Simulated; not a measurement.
Starting geometry of a relaxation of a model of amorphous Si33N44H4 on rock-salt TaN (001), as a machine-learned potential (CHGNet) left it. It is a model cell: composition and starting density were chosen by hand.

```
CELL_PARAMETERS angstrom
      8.83435     0.00000     0.00000
      0.00000     8.83435     0.00000
      0.00000     0.00000    20.97591
ATOMIC_POSITIONS crystal
  N  0.24237 0.99463 0.01473
  N  0.00500 0.24487 0.01493
  N  0.24999 0.49503 0.02019
  N  0.00541 0.74905 0.99421
  N  0.75392 0.00749 0.02283
  N  0.50051 0.24762 0.02136
  N  0.75260 0.50887 0.02025
  N  0.50912 0.74811 0.01851
  N  0.23584 0.24490 0.11499
  N  0.01393 0.99760 0.11250
  N  0.23182 0.74493 0.12049
  N  0.01703 0.50044 0.12208
  N  0.73507 0.24848 0.12132
  N  0.51757 0.99887 0.12437
  N  0.73780 0.74867 0.11976
  N  0.51700 0.49945 0.12519
  N  0.23986 0.99586 0.22542
  N  0.01742 0.25107 0.21775
  N  0.23701 0.49886 0.22714
  N  0.01448 0.75128 0.22558
  N  0.74102 0.99992 0.23161
  N  0.51744 0.25687 0.22536
  N  0.73651 0.50386 0.22993
  N  0.51623 0.75604 0.22695
  N  0.26254 0.25067 0.31893
  N  0.00442 0.00083 0.31805
  N  0.24581 0.74940 0.32893
  N  0.00689 0.50779 0.32567
  N  0.75112 0.25723 0.32905
  N  0.50783 0.00280 0.32982
  N  0.74537 0.75866 0.32758
  N  0.50807 0.50138 0.33184
  Ta 0.99939 0.01193 0.00495
  Ta 0.25458 0.23746 0.01235
  Ta 0.99562 0.48073 0.02030
  Ta 0.26789 0.75090 0.01913
  Ta 0.49095 0.99945 0.02048
  Ta 0.75453 0.25701 0.01471
  Ta 0.49600 0.49287 0.02040
  Ta 0.74592 0.76329 0.01392
  Ta 0.98363 0.24709 0.11938
  Ta 0.26403 0.99220 0.11982
  Ta 0.98731 0.75093 0.11372
  Ta 0.26623 0.49699 0.11947
  Ta 0.48655 0.24727 0.12105
  Ta 0.76547 0.99507 0.12362
  Ta 0.48418 0.75015 0.12217
  Ta 0.76583 0.50026 0.12086
  Ta 0.98864 0.99245 0.21932
  Ta 0.26695 0.24674 0.22107
  Ta 0.98449 0.51158 0.22680
  Ta 0.26357 0.74597 0.22875
  Ta 0.49048 0.00213 0.22692
  Ta 0.76283 0.25078 0.22612
  Ta 0.48717 0.51264 0.22973
  Ta 0.76937 0.74975 0.22538
  Ta 0.99819 0.25602 0.31753
  Ta 0.26217 0.99596 0.33204
  Ta 0.99131 0.75507 0.34030
  Ta 0.26543 0.50422 0.33113
  Ta 0.50347 0.25022 0.32374
  Ta 0.74698 0.00743 0.34094
  Ta 0.49976 0.75285 0.33473
  Ta 0.75370 0.51443 0.33906
  Si 0.81664 0.23942 0.84376
  Si 0.27850 0.53977 0.75793
  Si 0.92454 0.63901 0.44688
  Si 0.40153 0.12766 0.88082
  Si 0.37270 0.61194 0.46426
  Si 0.89663 0.03883 0.73825
  Si 0.70456 0.48574 0.74686
  Si 0.17745 0.99951 0.67243
  Si 0.11689 0.34913 0.46708
  Si 0.74958 0.29731 0.63786
  Si 0.99581 0.15874 0.57783
  Si 0.75303 0.43594 0.50378
  Si 0.47489 0.52245 0.69197
  Si 0.14819 0.38994 0.87250
  Si 0.97281 0.70714 0.76017
  Si 0.69439 0.81109 0.68161
  Si 0.10917 0.07485 0.44499
  Si 0.25586 0.70230 0.60124
  Si 0.94729 0.82056 0.58292
  Si 0.43959 0.00081 0.62289
  Si 0.05248 0.68247 0.91811
  Si 0.40140 0.61851 0.88312
  Si 0.57637 0.33699 0.88283
  Si 0.20253 0.82271 0.82778
  Si 0.89949 0.92009 0.44020
  Si 0.66430 0.10958 0.51523
  Si 0.39627 0.89324 0.48486
  Si 0.86801 0.92447 0.86896
  Si 0.12426 0.10033 0.83716
  Si 0.55836 0.82578 0.89797
  Si 0.98180 0.49416 0.58161
  Si 0.99550 0.35444 0.73964
  Si 0.23804 0.32775 0.64747
  N  0.31032 0.73580 0.52491
  N  0.06306 0.66286 0.60781
  N  0.61183 0.65267 0.71637
  N  0.89956 0.52852 0.74230
  N  0.09123 0.03450 0.74685
  N  0.61974 0.29574 0.49432
  N  0.79080 0.15872 0.57788
  N  0.98106 0.47284 0.49758
  N  0.03095 0.98556 0.61501
  N  0.73026 0.02181 0.44716
  N  0.01331 0.28527 0.82119
  N  0.74245 0.25517 0.91821
  N  0.04822 0.24284 0.40707
  N  0.29146 0.99688 0.83132
  N  0.76221 0.79359 0.60576
  N  0.60844 0.37166 0.68651
  N  0.69184 0.37946 0.81512
  N  0.23224 0.22787 0.90235
  N  0.30631 0.85891 0.64467
  N  0.99165 0.77583 0.84127
  N  0.35122 0.50735 0.61997
  N  0.29078 0.49077 0.83593
  N  0.74369 0.55412 0.43948
  N  0.50037 0.00393 0.54303
  N  0.18441 0.38643 0.72255
  N  0.87214 0.22443 0.70121
  N  0.78670 0.46434 0.58745
  N  0.26803 0.45884 0.44095
  N  0.11651 0.18107 0.51495
  N  0.47912 0.75999 0.43242
  N  0.49593 0.99845 0.92459
  N  0.50507 0.48876 0.92415
  N  0.30853 0.14448 0.64722
  N  0.06454 0.33385 0.61113
  N  0.00936 0.03257 0.90314
  N  0.93786 0.79501 0.50159
  N  0.28713 0.99935 0.43361
  N  0.17497 0.71152 0.75639
  N  0.24238 0.73738 0.90800
  N  0.02421 0.49457 0.91655
  N  0.74807 0.81397 0.91314
  N  0.86091 0.84479 0.72287
  N  0.58574 0.97697 0.67769
  N  0.79979 0.05671 0.81157
  H  0.41734 0.47943 0.58125
  H  0.54601 0.30904 0.45745
  H  0.55248 0.01625 0.72136
  H  0.69628 0.74936 0.57067
```

All values below come from PBE, scalar-relativistic without spin-orbit coupling (plane waves to 420 eV, PAW). Sampling: a 2×2×1 Γ-centred mesh; Fermi-Dirac width 0.1 eV; no spin polarisation. The cell may change along c alone.

Cut-offs for bonds: N-N 1.70 Å, N-Ta 2.66 Å, N-Si 2.16 Å, N-H 1.22 Å, Ta-Ta 3.12 Å, Ta-Si 2.78 Å, Ta-H 2.21 Å, Si-Si 2.60 Å, Si-H 1.70 Å, H-H 0.90 Å. Two cations that share two anions don't count as bonded, nor two that share one unless they lie closer than Ta-Ta 3.04 Å, Ta-Si 2.71 Å, Si-Si 2.38 Å.

Q: What does the relaxation do?

A: The energy falls by 68 meV/atom in 41 steps, and the largest force component goes from 1.57 to 0.017 eV/Å. The run converged. The volume changes by +2.1 %, to 1671.5 Å³ (the energy change holds a step of up to some meV/atom where a fresh plane-wave basis is taken at the new cell). Stress components of up to 6.8 GPa stay. Mean coordination at one set of cut-offs (metal atoms count anions alone where O, N, F or Cl are present; crystal and film together): N 4.14 to 4.11, Ta 5.94 to 5.91, Si 4.00 to 4.00, H 1.00 to 1.00.

Q: Which 12 atoms move most, and how (Å, apart from the cell's own change and a common shift)?

A: 
| atom | dx | dy | dz |
|---|---|---|---|
| Si88 | 0.56 | 0.77 | -1.28 |
| Si76 | -0.84 | 0.15 | 0.04 |
| H143 | -0.65 | -0.30 | 0.46 |
| Si93 | -0.15 | 0.14 | 0.78 |
| H144 | -0.41 | -0.35 | -0.14 |
| Si69 | 0.45 | -0.22 | 0.12 |
| N105 | 0.47 | 0.19 | -0.03 |
| N111 | -0.32 | 0.34 | 0.08 |
| N102 | 0.12 | -0.23 | -0.39 |
| Si94 | -0.17 | 0.00 | 0.42 |
| N103 | -0.37 | -0.19 | 0.10 |
| N120 | 0.19 | -0.38 | -0.01 |
